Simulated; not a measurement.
Start of a relaxation of PtS2 (1T monolayer start, 27-atom cell) (held in this type by symmetry, stable or not):

```yaml
crystal:
  lattice:
    - [10.71000, 0.00000, 0.00000]
    - [-5.35500, 9.27513, 0.00000]
    - [0.00000, 0.00000, 20.00000]
  atoms:
    - { symbol: Pt, position: [0.00000, 0.00000, 0.50000] }
    - { symbol: Pt, position: [0.00000, 0.33333, 0.50000] }
    - { symbol: Pt, position: [0.00000, 0.66667, 0.50000] }
    - { symbol: Pt, position: [0.33333, 0.00000, 0.50000] }
    - { symbol: Pt, position: [0.33333, 0.33333, 0.50000] }
    - { symbol: Pt, position: [0.33333, 0.66667, 0.50000] }
    - { symbol: Pt, position: [0.66667, 0.00000, 0.50000] }
    - { symbol: Pt, position: [0.66667, 0.33333, 0.50000] }
    - { symbol: Pt, position: [0.66667, 0.66667, 0.50000] }
    - { symbol: S, position: [0.11111, 0.22222, 0.57250] }
    - { symbol: S, position: [0.11111, 0.55556, 0.57250] }
    - { symbol: S, position: [0.11111, 0.88889, 0.57250] }
    - { symbol: S, position: [0.44444, 0.22222, 0.57250] }
    - { symbol: S, position: [0.44444, 0.55556, 0.57250] }
    - { symbol: S, position: [0.44444, 0.88889, 0.57250] }
    - { symbol: S, position: [0.77778, 0.22222, 0.57250] }
    - { symbol: S, position: [0.77778, 0.55556, 0.57250] }
    - { symbol: S, position: [0.77778, 0.88889, 0.57250] }
    - { symbol: S, position: [0.22222, 0.11111, 0.42750] }
    - { symbol: S, position: [0.22222, 0.44444, 0.42750] }
    - { symbol: S, position: [0.22222, 0.77778, 0.42750] }
    - { symbol: S, position: [0.55556, 0.11111, 0.42750] }
    - { symbol: S, position: [0.55556, 0.44444, 0.42750] }
    - { symbol: S, position: [0.55556, 0.77778, 0.42750] }
    - { symbol: S, position: [0.88889, 0.11111, 0.42750] }
    - { symbol: S, position: [0.88889, 0.44444, 0.42750] }
    - { symbol: S, position: [0.88889, 0.77778, 0.42750] }
```

These are PBE (plane waves to 420 eV, PAW) values and carry that method's errors. Scalar-relativistic, without spin–orbit coupling. Its k-point mesh 3×3×1, Fermi–Dirac width 0.01 eV.

Held fixed: cell quantities c, alpha, beta; free forces relaxed under 0.03 eV/Å.

Task: What does it relax into, and how much energy is released?

Result: The energy falls by 4.705 eV, and the end has space group P-3m1, which the start had and the run cannot lower.

```yaml
crystal:
  lattice:
    - [10.72546, 0.00000, 0.00000]
    - [-5.36273, 9.28852, 0.00000]
    - [0.00000, 0.00000, 20.00000]
  atoms:
    - { symbol: Pt, position: [0.00000, 0.00000, 0.50000] }
    - { symbol: Pt, position: [0.00000, 0.33333, 0.50000] }
    - { symbol: Pt, position: [0.00000, 0.66667, 0.50000] }
    - { symbol: Pt, position: [0.33333, 0.00000, 0.50000] }
    - { symbol: Pt, position: [0.33333, 0.33333, 0.50000] }
    - { symbol: Pt, position: [0.33333, 0.66667, 0.50000] }
    - { symbol: Pt, position: [0.66667, 0.00000, 0.50000] }
    - { symbol: Pt, position: [0.66667, 0.33333, 0.50000] }
    - { symbol: Pt, position: [0.66667, 0.66667, 0.50000] }
    - { symbol: S, position: [0.11111, 0.22222, 0.56140] }
    - { symbol: S, position: [0.11111, 0.55556, 0.56140] }
    - { symbol: S, position: [0.11111, 0.88889, 0.56140] }
    - { symbol: S, position: [0.44444, 0.22222, 0.56140] }
    - { symbol: S, position: [0.44444, 0.55556, 0.56140] }
    - { symbol: S, position: [0.44444, 0.88889, 0.56140] }
    - { symbol: S, position: [0.77778, 0.22222, 0.56140] }
    - { symbol: S, position: [0.77778, 0.55556, 0.56140] }
    - { symbol: S, position: [0.77778, 0.88889, 0.56140] }
    - { symbol: S, position: [0.22222, 0.11111, 0.43860] }
    - { symbol: S, position: [0.22222, 0.44444, 0.43860] }
    - { symbol: S, position: [0.22222, 0.77778, 0.43860] }
    - { symbol: S, position: [0.55556, 0.11111, 0.43860] }
    - { symbol: S, position: [0.55556, 0.44444, 0.43860] }
    - { symbol: S, position: [0.55556, 0.77778, 0.43860] }
    - { symbol: S, position: [0.88889, 0.11111, 0.43860] }
    - { symbol: S, position: [0.88889, 0.44444, 0.43860] }
    - { symbol: S, position: [0.88889, 0.77778, 0.43860] }
```
